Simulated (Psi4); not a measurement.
Psi4 1.11, unrestricted PBE0/def2-svp: CC(C)(C)N[SiH2], charge 0, multiplicity 2, 18 atoms. The geometry is a generated start, not checked to be a minimum at this level.

```yaml
task: energy
method: pbe0
basis: def2-svp
memory: 3 GB
maxiter: 100
keys_of_the_molecule_block: symmetry c1
scf_type: df (default)
e_convergence: 1e-06 (default)
d_convergence: 1e-06 (default)
dft_radial_points: 75 (default)
dft_spherical_points: 302 (default)
basis_functions: 148
grid_points: 379600
```

```xyz
18

C     -1.3453     0.2342    -1.2075
C     -0.3094    -0.0531    -0.1129
C     -0.9168     0.2692     1.2618
C      0.0921    -1.5252    -0.1657
N      0.8545     0.7731    -0.3560
Si     2.4752     0.4550     0.1078
H     -2.2200    -0.3991    -1.0831
H     -0.9116     0.0446    -2.1865
H     -1.6643     1.2740    -1.1668
H     -1.1570     1.3290     1.3271
H     -0.2072     0.0283     2.0501
H     -1.8282    -0.3016     1.4206
H     -0.7873    -2.1595    -0.0752
H      0.7780    -1.7602     0.6446
H      0.5877    -1.7393    -1.1099
H      0.5924     1.7428    -0.4698
H      2.7021     0.2225     1.5370
H      3.2653     1.5654    -0.4155
```

Charge 0 and multiplicity 2 are set for this test and not shown to be the ground state.

With the defaults (diis = true, scf_initial_accelerator = adiis, damping_percentage = 0, guess = auto, which took SAD, soscf = false, soscf_start_convergence = 0.01, diis_max_vecs = 10) it converges in 10 SCF iterations. One run each on 2 threads, with these changes:
- guess = modhuckel
- guess = sapgau
- diis = false, scf_initial_accelerator = none, damping_percentage = 60
- diis_max_vecs = 6
- scf_initial_accelerator = ediis
- guess = gwh
- guess = sap
- soscf = true, soscf_start_convergence = 0.001
- guess = huckel

Name the settings that don't reach the solution of the defaults.

No convergence: diis = false, scf_initial_accelerator = none, damping_percentage = 60 (the run ends without SCF convergence in 100 iterations). The rest reach the solution of the defaults.

| setting | SCF iterations | JK calls | end |
|---|---|---|---|
| soscf = true, soscf_start_convergence = 0.001 | 7 | 18 | same solution |
| the defaults | 10 | 11 | same solution |
| scf_initial_accelerator = ediis | 10 | 11 | same solution |
| guess = modhuckel | 10 | 31 | same solution |
| guess = huckel | 10 | 31 | same solution |
| diis_max_vecs = 6 | 10 | 11 | same solution |
| guess = sapgau | 12 | 12 | same solution |
| guess = gwh | 14 | 14 | same solution |
| guess = sap | 14 | 14 | same solution |
| diis = false, scf_initial_accelerator = none, damping_percentage = 60 | 100 | 101 | no convergence |

An SOSCF iteration holds several JK calls; a Hückel guess adds calls on atoms.
